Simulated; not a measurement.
# A computed series for ZrSiO4: pressure series

The reference is ZrSiO$_{4}$ (space group I4_1/amd, No. 141).

```
ZrSiO4
1.0
   -3.33879     3.33879     3.01197
    3.33879    -3.33879     3.01197
    3.33879     3.33879    -3.01197
O Si Zr
8 2 2
Direct
  0.13587   0.31965   0.81621
  0.61413   0.93035   0.68379
  0.24656   0.93035   0.31621
  0.50344   0.31965   0.18379
  0.68035   0.86413   0.18379
  0.06965   0.75344   0.68379
  0.06965   0.38587   0.31621
  0.68035   0.49656   0.81621
  0.50000   0.50000   0.00000
  0.25000   0.75000   0.50000
  0.75000   0.25000   0.50000
  0.00000   0.00000   0.00000
```

Cell and atoms are relaxed at each pressure.

Levels (PAW, earlier PAW set): PBE (420 eV, no spin-orbit coupling); r2SCAN (500 eV, no spin-orbit coupling).

The base cell above is that of PBE; each level relaxes its own structures.

```json
[
 {"case": "pressure −2 GPa", "volume per atom, PBE": "11.31 Å³", "volume per atom, r2SCAN": "?"},
 {"case": "pressure −1 GPa", "volume per atom, PBE": "11.25 Å³", "volume per atom, r2SCAN": "11.00 Å³"},
 {"case": "pressure 3 GPa", "volume per atom, PBE": "11.03 Å³", "volume per atom, r2SCAN": "10.80 Å³"},
 {"case": "pressure 7 GPa", "volume per atom, PBE": "10.84 Å³", "volume per atom, r2SCAN": "?"},
 {"case": "pressure 15 GPa", "volume per atom, PBE": "10.50 Å³", "volume per atom, r2SCAN": "?"},
 {"case": "pressure 30 GPa", "volume per atom, PBE": "9.99 Å³", "volume per atom, r2SCAN": "9.86 Å³"},
 {"case": "pressure 50 GPa", "volume per atom, PBE": "9.47 Å³", "volume per atom, r2SCAN": "9.37 Å³"},
 {"case": "pressure 75 GPa", "volume per atom, PBE": "8.96 Å³", "volume per atom, r2SCAN": "8.88 Å³"},
 {"case": "pressure 100 GPa", "volume per atom, PBE": "8.56 Å³", "volume per atom, r2SCAN": "?"}
]
```

Some entries are withheld; estimate them.


- pressure −2 GPa, volume per atom, r2SCAN: 11.05 Å³
- pressure 7 GPa, volume per atom, r2SCAN: 10.63 Å³
- pressure 15 GPa, volume per atom, r2SCAN: 10.33 Å³
- pressure 100 GPa, volume per atom, r2SCAN: 8.50 Å³

PBE lies above r2SCAN in every row, by 0.06 Å³ to 0.26 Å³. They put the cases in the same order.

Load acts through the strain it causes; cell and atoms are relaxed under it. No phonon test of stability was made. Competing high-pressure phases were not computed.
